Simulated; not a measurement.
Cell and atoms of amorphous Si41O82 on silicon (001): The first 81 atoms are the crystal; the cell repeats, so the film has two interfaces. The lateral cell is the crystal's; the film's thickness and make-up were set by hand, and it can trade atoms with the crystal's faces.

The film was packed at random, melted and quenched by ab initio MD while the crystal's atoms were held, annealed with the faces free, and all was then relaxed with DFT. The hot cell started wider than the set density and was brought back towards it in steps. It is a model cell: composition and starting density were chosen by hand. No dispersion term was used.

These are PBE, scalar-relativistic without spin-orbit coupling (plane waves to 420 eV, PAW) values and carry that method's errors. Sampling: the zone centre alone; Fermi-Dirac width 0.05 eV; no spin polarisation. On the 2D mesh stress components reach 0.5 GPa and force components 0.22 eV/Å. The crystal spans z = 26.4 to 11.7 Å across the cell's face (c = 26.4 Å).

The simulated quench (nominally 490 K/ps over its main leg) is rapid and tends to freeze in more defects than a deposited or slowly cooled glass has. One small periodic cell is one sample of the glass; other quenches scatter about these values.

log10 of the states by slice (weights in the atoms' Voronoi cells, binned by the atoms' height, so slices without atoms are blank; states per eV and 1 Å slice, plus 0.01; Gaussian width 0.15 eV), x = z in Å, y = E - EF in eV:

```
|88868987998876678766665777|
|88868987887865658867665677|
|88868887887865557857665677|
|89869987897764447757655667|
|89879987997764446757654667|
|88869987987764647669654566|
|78869987987764657658544666|
|78868887987753324436443556|
|77757776886753113538543555|
|56647766777642102416431333|
|45647766777632326635421322|
|54435554676533427646552744|
|65435453575421104313462755|
|76546543453310000001231556|
|77657665665531001101342566|
|88768876775641114524442566|
|78868876886642326746543556|
|78868886887652215525443566|
|78868876887653314323453666|
|89868887987765637655554677|
|89979987987664526568565577|
|89979998997763325557656677|
|78869987886764446647767677|
|88869887997775556647666677|
|88878887997876677657776778|
|88768776887777677777788888|
|88758776887898879888999899|
|88868887887998979898999899|
```
Scale: ten equal steps from -1.993 (start of '0') to 1.027 (end of '9'), in the order '0123456789'; x runs from 0.507 to 25.9, y from -4.00 (bottom) to 2.75 (top).

The film has filled gap states; no band offsets are read from this model.
